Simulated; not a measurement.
Surface dipole of N on the unreconstructed (111) surface of fcc Cu against coverage, at the site 'hollow Cu-Cu-Cu over Cu at depth 4.1 Å', the lowest in the largest cell among the sites where it stayed whole and in place in three cells or more (slabs this thin don't tell apart sites within some 0.05 eV). Each cell holds one N; the change of the work function counts from the clean slab in the same cell, the adsorption energy from ½ N2(g) (no zero-point or thermal terms).

Computed with PBE (plane waves to 420 eV, PAW).

Slabs of 4 planes (6.2 Å), the lower half held, dipole-corrected, Fermi-Dirac smearing 0.1 eV, no spin-orbit coupling.

```
area an adsorbate A (Å²)  k-mesh  Δφ (eV)  E_ads (eV)  height (Å)  moment of the cell (μB)
------------------------  ------  -------  ----------  ----------  -----------------------
51.4                         4x4     0.42        1.57        1.06                     0.00
22.8                         6x6     1.03        1.47        1.03                     0.00
11.4                        6x12     1.83        2.08        1.03                     0.00
5.7                        12x12     2.75        3.08        1.20                     0.00
```

Question: Work out the dipole that each adsorbate adds along the outward normal, from the Helmholtz relation, and say how it changes with coverage.

Answer: A sheet of dipoles p at n = 1/A per area shifts the vacuum level, Δφ = −e n p/ε₀, so p = −ε₀ A Δφ/e with ε₀ = 0.005526 e/(V·Å) and 1 e·Å = 4.803 D. A = 51.4 Å²: p = -0.119 e·Å = -0.57 D. A = 22.8 Å²: p = -0.130 e·Å = -0.62 D. A = 11.4 Å²: p = -0.115 e·Å = -0.55 D. A = 5.7 Å²: p = -0.087 e·Å = -0.42 D. The dipole points into the surface at the lowest coverage (positive end inward, raising the work function) and keeps 73 % of that size in the densest layer. The change isn't steady: the dipole first grows, to 0.62 D at 22.8 Å², and then shrinks.

Depolarisation. In Topping's model the dipoles weaken each other as p = p₀/(1 + κ α n^(3/2)), with κ near 9 for a square net and 11 × (√3/2)^(3/2) ≈ 8.9 for a triangular one, so 1/p is a line in n^(3/2). The least-squares line through the cells n × n (rows such as 2 × 1 have another κ) gives p₀ = -0.62 D and α = 0.7 Å³ (κ = 9); it meets the rows within 6 %, with 3 points for two parameters, which is no strong test. The model has no room for the growth between the two thinnest layers.

Binding. From the thinnest to the densest layer E_ads moves by 1.51 eV: binding is weaker in the densest layer, and the rows between don't fall in order. The k-meshes are equally dense in all cells, but the slabs are thin, which leaves some hundredths of an eV open.
